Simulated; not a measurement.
For zinc-blende MgSe (model structure), PBE (plane waves, PAW) gives:

* **equilibrium lattice constant a**: 5.994 Å
* **enthalpy of formation**: -1.255 eV/atom

Question: What does r²SCAN (PAW) give for the same quantities?

Answer: 
- lattice constant a: 5.947 Å (drops by 0.8 %)
- formation enthalpy: -1.468 eV/atom (moves by -0.213 eV/atom)

Changes are worked out from the printed values.

Unless a cell is named, each level is at its own relaxed cell (PBE 26.92, r²SCAN 26.29 Å³/atom).

The program's density-functional and Hartree–Fock values are scalar-relativistic unless marked +SOC, with PAW data made under PBE.

A model structure was made by putting elements into a prototype or built by hand; it is no filed structure, need not be a known phase, and can be a saddle point held by its symmetry.
